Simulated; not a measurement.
A 49-atom cell of O interstitial in Mo2N (I4_1/amd), charge 0, off equilibrium (a step of a relaxation). These are PBE, PAW (plane waves to 420 eV) values and carry that method's errors. 4×4×5 shifted k-points, no spin polarisation. The relaxation began from host sites. No random moves were made, so the site's symmetry is held. Other starts of this defect can end lower.

```
49
Lattice="8.508 0.000 0.000 0.000 8.508 0.000 0.000 0.000 8.026" Properties=species:S:1:pos:R:3 pbc="T T T"
Mo     0.000     0.000     1.925
Mo     0.000     0.000     6.124
Mo     0.000     2.057     0.073
Mo     0.000     2.138     3.905
Mo     2.119     0.000     4.063
Mo     1.915     0.000     7.883
Mo     2.107     2.130     2.096
Mo     2.124     2.147     5.931
N      0.000     0.000     4.025
N      0.000     2.128     5.996
N      2.151     0.000     1.964
N      2.146     2.108     0.000
Mo     0.000     4.254     1.897
Mo     0.000     4.254     6.129
Mo     0.000     6.451     0.073
Mo     0.000     6.370     3.905
Mo     2.116     4.254     4.121
Mo     2.197     4.254     7.954
Mo     2.107     6.378     2.096
Mo     2.124     6.361     5.931
N      0.000     4.254     4.013
N      0.000     6.380     5.996
N      2.126     4.254     2.030
N      2.146     6.399     0.000
Mo     4.254     0.000     2.083
Mo     4.254     0.000     5.944
Mo     4.254     2.338     0.143
Mo     4.254     2.135     3.963
Mo     6.389     0.000     4.063
Mo     6.592     0.000     7.883
Mo     6.401     2.130     2.096
Mo     6.384     2.147     5.931
N      4.254     0.000     4.013
N      4.254     2.103     6.062
N      6.357     0.000     1.964
N      6.362     2.108     0.000
Mo     4.254     4.254     1.902
Mo     4.254     4.254     6.101
Mo     4.254     6.169     0.143
Mo     4.254     6.372     3.963
Mo     6.392     4.254     4.121
Mo     6.311     4.254     7.954
Mo     6.401     6.378     2.096
Mo     6.384     6.361     5.931
N      4.254     4.254     4.001
N      4.254     6.405     6.062
N      6.381     4.254     2.030
N      6.362     6.399     0.000
O      4.254     0.000     0.000
```

Task: Which atoms (counted from 1) feel the largest forces, and how much energy is released by the end of this relaxation?

Result: 
| atom | Fx | Fy | Fz | size (eV/Å) |
|---|---|---|---|---|
| Mo5 | -0.08 | 0.00 | -0.22 | 0.24 |
| Mo29 | 0.08 | 0.00 | -0.22 | 0.24 |
| Mo28 | 0.00 | 0.08 | 0.22 | 0.24 |
| Mo40 | 0.00 | -0.08 | 0.22 | 0.24 |
Relaxation lowers the energy by 0.027 eV.
